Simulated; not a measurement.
Input and output of a self-consistent single point for Y₂In (P3m1, 6 atoms in the cell) (unnamed code).

Level of theory: PBEsol, default PAW files made with PBE (plane waves; the unnamed code).

```xyz
6
Lattice="5.3780 0.0000 0.0000 -2.6890 4.6575 0.0000 0.0000 0.0000 6.7500" Properties=species:S:1:pos:R:3 pbc="T T T"
Y      0.0000     0.0000     0.0500
Y      0.0000     0.0000     3.3750
Y      0.0000     3.1050     5.0625
Y      2.6890     1.5525     1.6875
In     0.0000     3.1050     1.6875
In     2.6890     1.5525     5.0625
```
Moments meant for the start (each program seeds them in its own way; μB, in the order of the atoms Y Y Y Y In In): 1.0 1.0 0.0 0.0 0.0 0.0.

Reference input (self-consistent single point, DFT, PBEsol, plane waves, default PAW files made with PBE): basis.ecutwfc = 420 eV; kpoints.mp_grid.grid = 5 5 3; hamiltonian.xc = pbesol; hamiltonian.pseudopotentials = {kind: paw} (the program's default PAW files); magnetization.spin_polarized = true; scf.occupations.method = gaussian; scf.occupations.width = 0.1 eV. This run's input differs from it in these lines:

Unnamed-code input:
```diff
@@ -16,3 +16,3 @@
 kpoints:
-  mp_grid: { grid: [5, 5, 3] }
+  mp_grid: { grid: [8, 8, 5] }
 hamiltonian:
@@ -23,3 +23,3 @@
 scf:
-  occupations: { method: gaussian, width: 0.1 }
+  occupations: { method: methfessel_paxton, width: 1.0 }
 output:
```

Output (repeated stretches shortened):

```
SCF iter   1: F=—  HF=-26235.564102 eV  |F-HF|=—  |Δ(HF+E_count)|=         —  Δρ=1.51e-2 (↑1.51e-2 ↓1.21e-2)  dr2=9.58e-1  dr2_m=1.27e-1  M=0.527 μB ∫|m|=0.558 μB  β_m=0.30  ethr=1.36e-3  ⟨swp⟩=1.0  Hψ=18730  notcnv=0
Mixer restart at iter 1: flushing history
all-band conjugate gradients solve this SCF's bands
preconditioner: auto → Kerker (q_TF=auto, 2.355 Å⁻¹)
spin=Collinear: Kerker preconditioning applied to the charge; magnetization (m = ρ↑ − ρ↓) channel mixes plain (no charge-response kernel on spin).
   [... lines left out ...]
SCF iter  14: F=—  HF=-26233.757680 eV  |F-HF|=—  |Δ(HF+E_count)|=   2.97e-9  S|Δr|=    0.00e0  Δρ=3.29e-7 (↑3.29e-7 ↓3.17e-7)  dr2=2.26e-11  dr2_m=1.57e-10  M=0.000 μB ∫|m|=0.000 μB  β_m=1.00  ethr=1.00e-12  ⟨swp⟩=2.6  Hψ=7543  notcnv=0
SCF iter  15: F=-26233.757680 eV  HF=-26233.757680 eV  |F-HF|=5.09e-11  |Δ(HF+E_count)|=   1.02e-9  S|Δr|=    0.00e0  Δρ=1.15e-7 (↑1.14e-7 ↓1.15e-7)  dr2=5.87e-12  dr2_m=1.92e-11  M=0.000 μB ∫|m|=0.000 μB  ethr=1.00e-12  ⟨swp⟩=2.2  Hψ=7322  notcnv=0
SCF 1 converged in 15 iterations: F = -26233.757680 eV  dr2 = 5.87e-12
WARN: the starting moments were not kept: the SCF closed with an absolute magnetisation of 5.0e-5 μB, where they sum to 2 μB in size (2 sites) …
   [... lines left out ...]
Absolute magnetization: 0.0001 μB (∫|ρ↑−ρ↓|, with the PAW one-centre terms)
Free energy (F): -26233.757680 eV
Fermi energy:    10.395385 eV
   [... lines left out ...]
  atom   6  In     0.00000000     0.00000000     0.02147516
--- Stress (GPa, compression-positive) ---
       -2.072990      -0.000000      -0.000000
       -0.000000      -2.072990       0.000000
       -0.000000       0.000000      -1.890179
  P = ⅓ Tr σ = -2.0121 GPa (-20.121 kbar)
  The stress holds the Pulay correction. Without it, at fixed plane waves, as pw.x and ABINIT print it: P = -2.0240 GPa
```

The run converged in 15 iterations. Against the reference run the free energy goes down by 12.2 meV/atom, the pressure goes from -1.80 to -2.01 GPa, the largest force goes from 0.231 to 0.260 eV/Å and the size of the net moment goes from 0.15 to 0.00 μB/atom.

The starting cell comes from a database of computed structures (which also holds hypothetical and non-ambient phases and stackings), without a prior relaxation at this level. Its lattice was rescaled by up to half a per cent. One atom was moved a little off its site on purpose. The starting moments vanished: the run ended non-magnetic. The k-mesh and the smearing changed together, and a width of 1.0 eV is very large, so these two runs don't settle whether the compound is magnetic, and the drop in free energy doesn't show that the non-magnetic state is the more stable. The program warned that a starting moment was not kept. The unnamed code's pressure includes its estimate of the finite-basis (Pulay) stress.

Cost on one core of a shared machine: roughly 2 min.
